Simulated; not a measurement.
**Cu on the 1x1 (110) surface of zinc-blende InP (cut with top plane In + P), one in a 2x1 cell, started at the site 'hollow P'**

Host crystal: zinc-blende InP, with a band gap (PBE, scalar-relativistic without spin-orbit coupling).

Calculation: PBE (plane waves to 420 eV, PAW).

Slab: 21 atoms, 8.9 Å thick at the start under the adsorbate (thin: gaps and levels are the slab's own); k 3x4x1, smearing 0.01 eV, dipole-corrected; 8 atoms held, the rest relaxed; start symmetry kept, larger cells not searched; spin-polarised, ending with about 0.1 μB a cell, a value that depends on the mesh; orders that need a larger cell were not tried, no spin-orbit, no U, no dispersion correction. The slab shows no gap over 0.04 eV on its mesh. At the end it is bonded to 3 In + 3 P. In PBE this state lies 0.33 eV over the lowest of the starts that converged ('top In', where the adsorbate ended below the top plane of the host).

```yaml
energy of the end state, in which the adsorbate ended below the top plane of the host, against an atom of fcc Cu: 1.41 eV
work_function_of_the_top_face: 3.80 eV
change_of_the_step_from_the_bottom_to_the_top_vacuum_level_against_the_clean_slab: -0.29 eV
energy_released_by_relaxation: 1.10 eV
height of the binding atom over the mean of the host atoms within 0.3 Å of the top one: -1.522 Å
largest_move_of_a_host_atom: 0.44 Å
note: in the relaxation the adsorbate moved 0.9 Å sideways from its starting site, besides sinking into the surface
cost: very roughly 70 core-minutes
```

A negative adsorption energy means that the adsorbate is more stable on the surface than in its reference.
